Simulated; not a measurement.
## A computed series for SrTiO3: response to strain

Start from SrTiO$_{3}$ in the cubic perovskite structure (space group Pm-3m, No. 221).

```
SrTiO3
1.0
    3.93642     0.00000     0.00000
    0.00000     3.93642     0.00000
    0.00000     0.00000     3.93642
Sr Ti O
1 1 3
Direct
  0.00000   0.00000   0.00000
  0.50000   0.50000   0.50000
  0.50000   0.00000   0.50000
  0.00000   0.50000   0.50000
  0.50000   0.50000   0.00000
```

Cartesian axes are those of the cell as printed.

Strains are applied to the cell and any free atomic positions relax.

Method: DFT with PBE, PAW potentials and a 420 eV plane-wave cutoff, spin-orbit coupling left out.

Notes on the quantities. energy relative to the base: free energy F.

| uniaxial strain ε_zz (%) | energy relative to the base (meV/atom) |
|---|---|
| 0 | 0.0 |
| 0.6 | 0.4 |
| 1.2 | 1.6 |
| 1.8 | ? |
| 2.4 | 6.3 |
| 3 | 9.6 |

Question: Fit ΔE = Aε² + Bε³ (ε in %) to the rows shown and predict the withheld row.

Answer: Least squares on the printed values gives A = 1.17 and B = -0.035 meV/atom (largest residual 0.0 meV/atom); this predicts 3.6 meV/atom, and the run gives 3.6 meV/atom, in agreement.

Whether these cells are dynamically stable was not tested. The final runs are not spin-polarised. Many cubic perovskites are stable only at high temperature; tilts and polar distortions were not tested.
